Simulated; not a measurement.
Consider Pb in the fcc (Cu type) structure (space group Fm-3m, No. 225; a = 4.9341 Å; relaxed with 0.1 eV smearing). Axes: x, y, z lie along the cube axes.

Computed with PBEsol (plane waves to 420 eV, PAW, spin-orbit coupling left out).

Strains are applied to the cell and any free atomic positions relax; under biaxial strain the out-of-plane vector relaxes too.

One change was made to it. Results:

| quantity | base | after |
|---|---|---|
| energy relative to the base (free energy F) | 0 meV/atom | +0.3 meV/atom |
| shortest interatomic distance | 3.489 Å | 3.469 Å |

Problem. Which of these changes matches the shifts?
(A) isotropic strain +0.64 %
(B) tensor shear ε_yz = +0.58 %
(C) tensor shear ε_xy = +3.00 %
(D) biaxial strain +1.99 %, plane normal [110], relaxed out of plane
(E) biaxial strain −1.96 %, plane normal [001], relaxed out of plane

Solution. B, tensor shear ε_yz = +0.58 %. For comparison, the energy relative to the base in the other runs: biaxial strain −1.96 %, plane normal [001], relaxed out of plane gives +2.6 meV/atom; biaxial strain +1.99 %, plane normal [110], relaxed out of plane gives +4.8 meV/atom; isotropic strain +0.64 % gives +1.6 meV/atom; tensor shear ε_xy = +3.00 % gives +6.8 meV/atom.

A biaxial case was relaxed in a doubled cell and then solved in the primitive one. Whether these cells are dynamically stable was not tested.

The program is an electronic-structure code.
